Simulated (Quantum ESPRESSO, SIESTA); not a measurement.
Equation of state of zinc-blende SiC (space group 216): energy against volume (SIESTA, LDA)

```xyz
2
Lattice="0.0000 2.0952 2.0952 2.0952 0.0000 2.0952 2.0952 2.0952 0.0000" Properties=species:S:1:pos:R:3 pbc="T T T"
Si     0.0000     0.0000     0.0000
C      3.1428     3.1428     3.1428
```

Method: SIESTA with LDA PW92, numerical atomic orbitals TZP, PseudoDojo LDA standard norm-conserving potentials (rewritten from UPF to PSML). Settings: XC.functional = LDA; XC.authors = PW92; potentials = PseudoDojo LDA standard; PAO.BasisSize = TZP; PAO.EnergyShift = 0.01 Ry; MeshCutoff = 520 Ry; kgrid.MonkhorstPack = 13 13 13; OccupationFunction = FD; ElectronicTemperature = 10 meV; MaxSCFIterations = 150; SCF.Mixer.Method = Pulay; SCF.Mixer.Weight = 0.25; SCF.Mixer.History = 6; SCF.DM.Tolerance = 1.0E-05. The cell above is the first row's. The rows scale it uniformly. In all rows fractional positions and the k mesh are held. E is the free energy at the stated smearing, counted from the lowest row.

```csv
V (Å^3/atom),E (meV/atom)
9.198,?
9.398,54.02
9.598,29.81
9.798,13.17
9.998,3.42
10.198,0.00
10.398,2.27
10.597,9.76
10.797,21.93
```

Taking the third-order Birch-Murnaghan form, a cubic in V^(-2/3) for E over the 8 complete rows: With u = V^(-2/3) - 0.214, the rows have u = 0.010548, 0.007418, 0.004395, 0.001472, -0.001354, -0.004090, -0.006726, -0.009294. Least squares gives E = 0.913 + 1173.19·u + 368049·u² - 178668·u³. Residuals (row less fit): -0.007, 0.015, 0.007, -0.017, 0.000, -0.014, 0.033, -0.014; standard error 0.023 (degrees of freedom: 4). Its minimum lies at u = -0.001592, so V0 = (0.212408)^(-3/2) = 10.22. There d²E/du² = 737800 and d³E/du³ = -1072000, so B0 = (4/9) × 10.22^(-7/3) × 737800 × 0.160218 = 232 GPa (the last factor turns the table's units into GPa), and B0' = 4 + (2/3) × 0.212408 × (-1072000)/737800 = 3.8. The program's pressures in the fitted runs (not shown) pass through zero at almost exactly this V0.

**Question.** Estimate the missing E (V = 9.198); what did the run itself give?

**Answer.** u = 0.013792, so E = 0.913 + 1173.19 × 0.013792 + 368049 × 0.013792² - 178668 × 0.013792³ = 86.635 meV/atom. The calculation gives 86.51 meV/atom, 0.125 meV/atom below the prediction (0.1 % of the range of E in the table). The row lies outside the fitted rows, so this is an extrapolation. From the scatter of the fitted rows alone, a prediction at this place has a standard error of 0.068 meV/atom, so the miss is 1.8 times that.

Carrying the step between the two nearest rows on in a straight line would have given 78.23, off by 8.28; series whose last step already gives the withheld value aren't shown. The scan was laid around a cell of about the measured size, scaled by a guess for this functional. This is the 3C polytype. The runs keep the symmetry of the cell, so they don't test it for distortions. A plane-wave scan with LDA in the PZ parametrization (Quantum ESPRESSO, GBRV) gives V0 = 10.14 Å^3/atom and B0 = 229 GPa; a Birch-Murnaghan fit to all rows here lies 0.7 % from it in V0 and 1 % in B0; the two differ in basis and potentials, and may differ in mesh. Values carry the incompleteness of an atom-centred basis. Cutoffs and mesh are single choices, not tested for convergence of this quantity. Series with a scatter that would blur these digits, or in which a gap closes, are not shown. Nor are scans whose minimum lies at an end fitted in this form.
